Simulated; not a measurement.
NdC2 (I4/mmm, No. 139)

Calculation: LDA (PAW).

Numerical settings: plane-wave cutoff 520 eV, 20×20×20 k mesh, Fermi–Dirac smearing 0.05 eV, spin-polarised with parallel moments, scalar-relativistic PAW data made under PBE.

Cell (relaxed at this level):

```yaml
crystal:
  lattice:
    - [-1.84248, 1.84248, 3.12223]
    - [1.84248, -1.84248, 3.12223]
    - [1.84248, 1.84248, -3.12223]
  atoms:
    - { symbol: C, position: [0.39670, 0.39670, 0.00000] }
    - { symbol: C, position: [0.60330, 0.60330, 0.00000] }
    - { symbol: Nd, position: [0.00000, 0.00000, 0.00000] }
```

```
Property            Value
---------------  --------
band gap             none
bulk modulus B0  90.0 GPa
```

Note: the magnetic order was assumed, not searched for or taken from measurement; the 4f shell is treated without U or exact exchange, so its levels and filling can be wrong; the bulk modulus is −V dP/dV from two relaxed cells at ±2 % in volume; the volume lies 9 % below that of the published cell.

The run started spin-polarised and ended ferromagnetic, with 3.27 μB per cell (one Nd atom).

Spin–orbit coupling is not included; it can open a gap where bands touch, and shift volumes and moduli.

The computed numbers hold no vibrational or temperature effects.

Cost on a shared machine: roughly 17 core-minutes.
